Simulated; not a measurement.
Structures of equal composition on the (100) surface of rock-salt TiC: Cr on all Ti sites of the second plane; Cr on all Ti sites of the top plane. The slabs share one bottom face, and each structure is named by its start. These are constructed structures in small cells; real faces may alloy, dewet or reconstruct in larger ones, and not all known structures of the face are among them. Slabs of about 13 Å with all that they carry, Fermi-Dirac smearing of 0.1 eV. Bottom of the slabs: a bare face, its two planes held. Relaxed from the named starts with such symmetry as they have, on meshes of like density; energies extrapolated to zero smearing; no spin-orbit coupling, no U. Spin-polarised runs, if any, are marked in brackets, and their order is one that fits the cell; the others ran without spin.

Host crystal: rock-salt TiC, a metal or without a clear band gap (PBE).

All values below come from PBE (plane waves to 420 eV, PAW).

Rank these by energy per 1x1 cell (lowest first), as PBE gives it.

Cr on all Ti sites of the top plane (0.000 eV [spin, 1.2 μB a cell]), Cr on all Ti sites of the second plane (0.069 eV [spin, 1.6 μB a cell])
